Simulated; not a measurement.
## LaNbO4 (I4₁/a, No. 88, 12 atoms in the cell; start COD 1536266; the formula has other measured phases)

Calculation: r²SCAN (PAW).

Numerical settings: plane-wave cutoff 560 eV, 10×10×10 k mesh, Fermi–Dirac smearing 0.01 eV, no spin polarisation, scalar-relativistic PAW data made under PBE.

Cell (measured lattice):

```xyz
12
Lattice="-2.7001 2.7001 5.8331 2.7001 -2.7001 5.8331 2.7001 2.7001 -5.8331" Properties=species:S:1:pos:R:3 pbc="T T T"
La     2.7000     0.0000     2.9165
La     0.0000     0.0000     5.8331
Nb     0.0000     2.7001     2.9165
Nb     0.0000     0.0000     0.0000
O      1.8366    -1.3819     4.8414
O      1.3182     3.5635     1.9249
O      0.8635     4.0819    -0.9916
O      1.3819    -0.8635     7.7580
O      0.8635     1.3819     3.9081
O      1.3819     1.8366     6.8247
O      1.8366     1.3182    -1.9249
O      1.3182     0.8635     0.9916
```

| Quantity | Value |
|---|---|
| band gap | 4.71 eV |
| smallest direct gap on the k points sampled | 4.80 eV |
| Γ–Γ gap | 5.03 eV |

Note: the file's cell can be that of a phase stable at another temperature; cell and atoms aren't relaxed at this level (largest force component 0.11 eV/Å, pressure 0.6 GPa).

Spin–orbit coupling is not included.

The computed numbers hold no vibrational or temperature effects.
